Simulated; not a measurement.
The slab is alpha-Al2O3(0001), fully hydroxylated, (sqrt3 x sqrt3)R30 cell, 3 oxygen layers, lowest OH layer fixed; cell 8.3 x 8.3 Å at 120°; about 4 Å thick over the host's atoms, 18 atoms held. All values below come from PBE-D3(BJ) (plane waves to 420 eV, PAW). k mesh 1 x 1 x 1. The slab states were run without spin polarisation. A thicker slab, a larger cell or a denser mesh can move such energies by a tenth of an eV or more. All energies are electronic energies at 0 K, without vibrations. Each state was relaxed from one prepared geometry.

One SiCl4 a cell is brought to alpha-Al2O3(0001). Relaxed result near the molecule:

```
atom     x (Å)  y (Å)   z (Å)
------  ------  -----  ------
H(48)   -6.239  5.038   7.058
H(51)   -3.583  4.377   7.043
H(55)   -4.468  2.153   6.211
H(56)   -7.064  2.859   7.024
Si(a0)  -5.633  3.408  10.092
Cl(a1)  -5.529  5.345   9.454
Cl(a2)  -4.164  2.329   9.219
Cl(a3)  -7.459  2.647   9.564
Cl(a4)  -5.465  3.357  12.120
```

**Question.** What is the adsorption energy against the free SiCl4 and the slab before, and how much of it is dispersion?

**Answer.** -0.47 eV (negative: bound); the D3 term gives -0.49 eV of it. Its closest contacts to the rest of the cell: Cl(a1)...H(48) 2.52 Å, Cl(a3)...H(56) 2.58 Å, Cl(a2)...H(55) 3.03 Å.
